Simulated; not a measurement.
System: MgCO₃ (R-3c, No. 167). Method: r²SCAN (PAW).

Settings: plane-wave cutoff 560 eV, 10×10×10 k mesh, Fermi–Dirac smearing 0.01 eV, scalar-relativistic PAW data made under PBE.

Computed at the level's own relaxed cell.

Predict the bulk modulus B0, band gap, lattice parameter a and Γ–Γ gap.


- bulk modulus B0: 114 GPa
- band gap: 5.83 eV (on the SCF k mesh)
- lattice parameter a: 4.636 Å
- Γ–Γ gap: 6.53 eV

Note: the bulk modulus is −V dP/dV from two relaxed cells at ±2 % in volume.

The computed numbers hold no vibrational or temperature effects.

Computing time: about 4 core-minutes (a rough figure).

The program is a quantum-chemistry and plane-wave code.
